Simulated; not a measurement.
Structure of amorphous Ge₂₄S₄₈ (periodic cell): The frame is taken from the quench, at a set temperature of 300 K (mean kinetic temperature of the stretch 298 K), run with the CHGNet potential and a short-range wall. The volume is set by the preparation, not predicted. It is a model cell: composition and starting density were chosen by hand, and all elements were melted together. Levels lie close to the Fermi energy in this frame, and no moments were tried. The stretch lasted under a few ps.

```
GeS2
1.0
   12.55779     0.00000     0.00000
    0.00000    12.55779     0.00000
    0.00000     0.00000    12.55779
Ge S
24 48
Direct
  0.43097   0.03187   0.50328
  0.19917   0.14899   0.61764
  0.02549   0.36738   0.58859
  0.19038   0.49565   0.67530
  0.15852   0.76561   0.61458
  0.08358   0.90962   0.13249
  0.46855   0.05415   0.94983
  0.01586   0.88243   0.46049
  0.66961   0.90738   0.83811
  0.72031   0.15941   0.88363
  0.87716   0.28841   0.10538
  0.83471   0.95833   0.27409
  0.75743   0.47706   0.85214
  0.66164   0.10252   0.59944
  0.67955   0.67917   0.66097
  0.32559   0.74566   0.18447
  0.45022   0.49101   0.80583
  0.23839   0.43981   0.17671
  0.40558   0.30131   0.10615
  0.40193   0.57984   0.01414
  0.94692   0.47068   0.23137
  0.89221   0.73833   0.24721
  0.39993   0.75398   0.45137
  0.17199   0.02095   0.95799
  0.76991   0.73981   0.85053
  0.49648   0.61411   0.51002
  0.86953   0.62773   0.64829
  0.98847   0.14417   0.08710
  0.50323   0.68431   0.11797
  0.73495   0.08071   0.34797
  0.07523   0.92994   0.62418
  0.88306   0.31117   0.28608
  0.85977   0.18669   0.74848
  0.06404   0.15658   0.92410
  0.07213   0.87353   0.95295
  0.03735   0.20064   0.53048
  0.80260   0.56892   0.25633
  0.77562   0.00180   0.94834
  0.77594   0.82820   0.15161
  0.31193   0.03645   0.84657
  0.34004   0.39187   0.70252
  0.07116   0.38877   0.75815
  0.23430   0.59065   0.05960
  0.00585   0.99355   0.30137
  0.10869   0.73305   0.44731
  0.79952   0.03966   0.50238
  0.65560   0.63915   0.47852
  0.23419   0.29420   0.06729
  0.61839   0.48312   0.71907
  0.10373   0.45269   0.29132
  0.32369   0.80823   0.60508
  0.26523   0.06965   0.46182
  0.84646   0.81085   0.41935
  0.54668   0.17336   0.84043
  0.72733   0.30631   0.00457
  0.44749   0.11319   0.11912
  0.49106   0.42360   0.97754
  0.48984   0.89140   0.39795
  0.30873   0.65090   0.34373
  0.15791   0.46629   0.50753
  0.86807   0.47901   0.57871
  0.24098   0.98556   0.13533
  0.52256   0.89071   0.92272
  0.69957   0.62358   0.94593
  0.73299   0.24934   0.67641
  0.38848   0.64747   0.84018
  0.14477   0.66634   0.75717
  0.96396   0.43106   0.04217
  0.60888   0.94149   0.66521
  0.06679   0.73153   0.19269
  0.52009   0.18740   0.51867
  0.39081   0.40342   0.25510
```

Method: PBE, scalar-relativistic without spin-orbit coupling (plane waves to 420 eV, PAW). Sampling: one k-point at (1/4, 1/4, 1/4); Fermi-Dirac width 0.05 eV; no spin polarisation. One k-point is coarse where levels lie close to the Fermi energy, as here: forces can move by some tenths of an eV/Å on a denser mesh.

Problem. What static pressure (without the ions' kinetic part) does the frame have on this sampling and cutoff?

Solution. 14.1 kbar

Problem. What forces act on the atoms?

Solution. 
| atom | Fx | Fy | Fz |
|---|---|---|---|
| Ge1 | -0.07 | -0.86 | 1.07 |
| Ge2 | -0.12 | -0.14 | -0.21 |
| Ge3 | -0.62 | 0.76 | 0.16 |
| Ge4 | 0.15 | 0.37 | 1.63 |
| Ge5 | -0.61 | 0.61 | -0.32 |
| Ge6 | -1.31 | -0.71 | 0.05 |
| Ge7 | -0.99 | 0.52 | 0.20 |
| Ge8 | -0.43 | 0.40 | -0.21 |
| Ge9 | 1.11 | -0.59 | -0.50 |
| Ge10 | 1.46 | 0.47 | 0.59 |
| Ge11 | 0.81 | 0.05 | -0.22 |
| Ge12 | -0.47 | -1.52 | 0.18 |
| Ge13 | 0.73 | -0.27 | -0.81 |
| Ge14 | -0.73 | 0.40 | -0.10 |
| Ge15 | -0.40 | -0.66 | -0.61 |
| Ge16 | 0.29 | 0.07 | -0.15 |
| Ge17 | 1.12 | -0.80 | -1.30 |
| Ge18 | -0.55 | -0.18 | -0.90 |
| Ge19 | 0.78 | -0.99 | -0.08 |
| Ge20 | 1.82 | 1.22 | -0.22 |
| Ge21 | -1.40 | -0.53 | -2.11 |
| Ge22 | -0.19 | -1.62 | 0.67 |
| Ge23 | -0.14 | -0.42 | 0.58 |
| Ge24 | 1.05 | -0.56 | 0.31 |
| S25 | 0.05 | 0.55 | 0.69 |
| S26 | 0.61 | -0.21 | 0.27 |
| S27 | 0.46 | -0.44 | 0.49 |
| S28 | 0.06 | -0.02 | -1.05 |
| S29 | -1.13 | -0.54 | -0.15 |
| S30 | -0.11 | 0.12 | 0.77 |
| S31 | -0.36 | 0.05 | 0.91 |
| S32 | -0.70 | -0.32 | -0.66 |
| S33 | 0.09 | -0.76 | 1.70 |
| S34 | -0.79 | 0.47 | 1.09 |
| S35 | 0.12 | 0.04 | -0.46 |
| S36 | -0.16 | 0.06 | -0.17 |
| S37 | 1.27 | 1.23 | 0.12 |
| S38 | 0.03 | 0.36 | -0.02 |
| S39 | 0.32 | 1.18 | 0.20 |
| S40 | -0.03 | 0.19 | 0.34 |
| S41 | 0.38 | 0.67 | 0.30 |
| S42 | 0.23 | 0.02 | 0.32 |
| S43 | -0.67 | -0.45 | 0.99 |
| S44 | 0.94 | 0.03 | 0.12 |
| S45 | -0.38 | -0.43 | -0.16 |
| S46 | -0.04 | 0.54 | -1.04 |
| S47 | -0.26 | -0.07 | -0.16 |
| S48 | -0.59 | 0.79 | 0.07 |
| S49 | -0.64 | 0.08 | 0.13 |
| S50 | 1.56 | 0.27 | 0.96 |
| S51 | 1.44 | 0.34 | 0.29 |
| S52 | -0.64 | 0.47 | -0.38 |
| S53 | -0.22 | 0.33 | -1.17 |
| S54 | 0.12 | 0.16 | -0.31 |
| S55 | -0.43 | -0.92 | -0.13 |
| S56 | 0.33 | -0.24 | -0.57 |
| S57 | -0.16 | 0.15 | -0.46 |
| S58 | 0.69 | 0.55 | -1.19 |
| S59 | -0.09 | -0.19 | -0.45 |
| S60 | 0.11 | 0.17 | 0.03 |
| S61 | -0.52 | -0.88 | -1.02 |
| S62 | 0.26 | 0.73 | -0.62 |
| S63 | -1.13 | -1.02 | 1.06 |
| S64 | -0.12 | 0.98 | 0.59 |
| S65 | -1.15 | 0.92 | -1.44 |
| S66 | 0.14 | 0.33 | 0.91 |
| S67 | -0.13 | -1.07 | -0.40 |
| S68 | -0.05 | 0.41 | 1.13 |
| S69 | -0.04 | 0.06 | 0.24 |
| S70 | -0.79 | -0.01 | 0.28 |
| S71 | 0.77 | -0.22 | -0.23 |
| S72 | 0.10 | 0.52 | 0.55 |
(forces in eV/Å)
